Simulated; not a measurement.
Starting structure for NH3 on the 1x1 (10-10) surface of wurtzite GaN (cut with top plane Ga + N), one in a 2x1 cell, started at the site 'hollow Ga'.

Host crystal: wurtzite GaN, with a band gap (PBE, scalar-relativistic without spin-orbit coupling).

```
CELL_PARAMETERS angstrom
      6.43695     0.00000     0.00000
      0.00000     5.24310     0.00000
      0.00000     0.00000    28.50000
ATOMIC_POSITIONS crystal
  Ga 0.25000 0.02811 0.34683
  Ga 0.75000 0.02811 0.34683
  N  0.25000 0.37330 0.33765
  N  0.75000 0.37330 0.33765
  Ga 0.00000 0.49269 0.36591
  Ga 0.50000 0.49269 0.36591
  N  0.00000 0.86834 0.36879
  N  0.50000 0.86834 0.36879
  Ga 0.00000 0.00004 0.43656
  Ga 0.50000 0.00004 0.43656
  N  0.00000 0.37432 0.43473
  N  0.50000 0.37432 0.43473
  Ga 0.25000 0.49484 0.46645
  Ga 0.75000 0.49484 0.46645
  N  0.25000 0.87236 0.46737
  N  0.75000 0.87236 0.46737
  Ga 0.25000 0.99484 0.53355
  Ga 0.75000 0.99484 0.53355
  N  0.25000 0.37236 0.53263
  N  0.75000 0.37236 0.53263
  Ga 0.00000 0.50004 0.56344
  Ga 0.50000 0.50004 0.56344
  N  0.00000 0.87432 0.56527
  N  0.50000 0.87432 0.56527
  Ga 0.00000 0.99269 0.63409
  Ga 0.50000 0.99269 0.63409
  N  0.00000 0.36834 0.63121
  N  0.50000 0.36834 0.63121
  Ga 0.25000 0.52811 0.65317
  Ga 0.75000 0.52811 0.65317
  N  0.25000 0.87330 0.66235
  N  0.75000 0.87330 0.66235
  N  0.12500 0.12082 0.71007
  H  0.27103 0.12082 0.72340
  H  0.05198 0.27608 0.72340
  H  0.05198 0.96555 0.72340
```

All values below come from PBE with D3(BJ) dispersion (plane waves to 420 eV, PAW).

Model: 36-atom slab, 9.3 Å thick at the start under the adsorbate (thin: gaps and levels are the slab's own), 3x4x1 mesh, Fermi-Dirac 0.01 eV, dipole correction, 16 atoms held, the rest relaxed; no symmetry held; no spin, no spin-orbit, no U. Held atoms (counted from 1): 1, 2, 3, 4, 5, 6, 7, 8, 9, 10, 11, 12, 13, 14, 15, 16.

**Question.** Which atoms move most when this structure relaxes, how far, and what energy is gained?

**Answer.** the energy falls by 3.04 eV. At the end it is bonded to Ga. In D3-corrected PBE it is, or lies within 0.03 eV of, the lowest of the starts that converged. Moves over a fifth of the largest (Å, atoms counted from 1):

```json
[
 {"atom": "H36", "Δx": "1.26", "Δy": "0.76", "Δz": "-0.53"},
 {"atom": "H34", "Δx": "0.68", "Δy": "1.09", "Δz": "0.47"},
 {"atom": "N33", "Δx": "0.79", "Δy": "0.96", "Δz": "0.27"},
 {"atom": "H35", "Δx": "0.44", "Δy": "0.28", "Δz": "0.47"}
]
```

Path of the relaxation:

```
step  E − E_final (eV)
----  ----------------
1                3.042
3                1.527
5                0.963
7                0.559
10               0.238
12               0.100
14               0.009
16               0.000
```
